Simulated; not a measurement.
End structure of OH on the 1x1 (110) surface of zinc-blende GaAs (cut with top plane As + Ga), one in a 2x1 cell, started at the site 'top Ga':

Host crystal: zinc-blende GaAs, with a band gap (PBE, scalar-relativistic without spin-orbit coupling).

```yaml
crystal:
  lattice:
    - [8.12558, 0.00000, 0.00000]
    - [0.00000, 5.74565, 0.00000]
    - [0.00000, 0.00000, 27.50000]
  atoms:
    - { symbol: As, position: [0.00000, 0.76212, 0.34384] }
    - { symbol: As, position: [0.50000, 0.76212, 0.34384] }
    - { symbol: Ga, position: [0.25000, 0.55290, 0.36878] }
    - { symbol: Ga, position: [0.75000, 0.55290, 0.36878] }
    - { symbol: As, position: [0.25000, 0.22684, 0.42632] }
    - { symbol: As, position: [0.75000, 0.22684, 0.42632] }
    - { symbol: Ga, position: [0.00000, 0.97491, 0.42348] }
    - { symbol: Ga, position: [0.50000, 0.97491, 0.42348] }
    - { symbol: As, position: [0.00088, 0.73334, 0.49935] }
    - { symbol: As, position: [0.50047, 0.73433, 0.49987] }
    - { symbol: Ga, position: [0.25166, 0.47995, 0.50047] }
    - { symbol: Ga, position: [0.75026, 0.47938, 0.50035] }
    - { symbol: As, position: [0.25189, 0.23459, 0.57403] }
    - { symbol: As, position: [0.74810, 0.22100, 0.57323] }
    - { symbol: Ga, position: [0.00523, 0.97905, 0.57518] }
    - { symbol: Ga, position: [0.49605, 0.96659, 0.57727] }
    - { symbol: As, position: [0.00989, 0.72069, 0.64653] }
    - { symbol: As, position: [0.50438, 0.77021, 0.65799] }
    - { symbol: Ga, position: [0.27876, 0.48366, 0.64842] }
    - { symbol: Ga, position: [0.74121, 0.54816, 0.63101] }
    - { symbol: O, position: [0.25654, 0.26639, 0.69706] }
    - { symbol: H, position: [0.31242, 0.31383, 0.72663] }
```

Slab: 22 atoms, 8.6 Å thick at the start under the adsorbate (thin: gaps and levels are the slab's own); k 2x3x1, smearing 0.01 eV, dipole-corrected; single point; no symmetry held, on the structure that PBE left; spin-polarised, ending with about 1.0 μB a cell; orders that need a larger cell were not tried, no spin-orbit, no U, no dispersion correction. The program's check for a lower electronic state was not made. It is one chosen start, not shown to be the lowest state of the adsorbate.

A negative adsorption energy means that the adsorbate is more stable on the surface than in its reference.

Task: Give the adsorption energy against H2O(g) − ½ H2(g) at the same level at the level the program with HSE06, at the PBE geometry and the start's symmetry.

Result: 0.60 eV

Task: What change of the step from the bottom to the top vacuum level, against the clean slab does HSE06, at the PBE geometry and the start's symmetry give?

Result: -0.055 eV
